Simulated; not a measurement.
The reference is TlI₃ in the ReO3 type structure (space group Pm-3m, No. 221; a = 6.123 Å).

Level of theory: PBE, no SOC.

Base values:

The lattice parameter a comes out as 6.123 Å.

Modification: C takes the place of I on all its sites; the structure is relaxed again.

Tabulated Pauling electronegativity and covalent radius: I 2.66, 1.39 Å; C 2.55, 0.76 Å.

Q: Estimate the effect on the lattice parameter a.

A: The lattice parameter a decreases by 1.579 Å to 4.544 Å.

Swap products start from the parent's structure and symmetry; they can be hypothetical, and stability was not tested. Run without spin polarisation: TlC3 (odd electron count). TlI3 in this structure type is a model phase that may not exist.
